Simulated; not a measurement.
## N on the 1x1 (111) surface of fcc Pd, one in a 2x2 cell, started at the site 'bridge Pd-Pd (span 2.8 Å)'

These are r2SCAN, at the PBE geometry (plane waves to 500 eV, PAW) values and carry that method's errors.

Slab: 17 atoms, 6.8 Å thick at the start under the adsorbate (thin: gaps and levels are the slab's own); k 6x6x1, smearing 0.1 eV, dipole-corrected; single point; on the structure that PBE left under its start's symmetry; no spin, no spin-orbit, no U, no dispersion correction. At the end it is bonded to 3 Pd. In PBE it is, or lies within 0.03 eV of, the lowest of the starts that converged; the order may differ at this level.

| Quantity | Result |
|---|---|
| adsorption energy against ½ N2(g) at the same level | 5.7 kcal/mol |
| work function of the top face | 5.60 eV |
| change of the work function | 0.38 eV |
| change of the step from the bottom to the top vacuum level, against the clean slab | 0.37 eV |
| height of the binding atom over the mean of the host atoms within 0.3 Å of the top one | 1.012 Å |
| nearest host atoms of the binding atom | Pd at 1.90 Å, Pd at 1.90 Å, Pd at 1.90 Å |
| note | the adsorbate left its starting site by 0.8 Å |
| cost | roughly 8 core-minutes |

A negative adsorption energy means that the adsorbate is more stable on the surface than in its reference.
